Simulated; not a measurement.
**H on the 1x1 (111) surface of fcc Cu, one in a 2x1 cell, started at the site 'bridge Cu-Cu (span 2.6 Å)'**

These are PBE (plane waves to 420 eV, PAW) values and carry that method's errors.

Slab: 9 atoms, 6.2 Å thick at the start under the adsorbate (thin: gaps and levels are the slab's own); k 6x12x1, smearing 0.1 eV, dipole-corrected; 4 atoms held, the rest relaxed; held to the start's symmetry, so lower structures may exist; no spin, no spin-orbit, no U, no dispersion correction. At the end it is bonded to 3 Cu. In PBE it is, or lies within 0.03 eV of, the lowest of the starts that converged.

```
Quantity                                                                                                                        Value
--------------------------------------------------------------------------------------  ---------------------------------------------
adsorption energy against ½ H2(g)                                                                                            -0.14 eV
work function of the top face                                                                                                 4.82 eV
change of the work function                                                                                                  0.050 eV
change of the step from the bottom to the top vacuum level, against the clean slab                                           0.010 eV
energy released by relaxation                                                                                                 0.15 eV
height of the binding atom over the mean of the host atoms within 0.3 Å of the top one                                        0.904 Å
nearest host atoms of the binding atom                                                       Cu at 1.71 Å, Cu at 1.71 Å, Cu at 1.75 Å
largest move of a host atom                                                                                                    0.11 Å
note                                                                                    the adsorbate left its starting site by 0.7 Å
cost                                                                                                   around 10 core-minutes (rough)
```

A negative adsorption energy means that the adsorbate is more stable on the surface than in its reference.
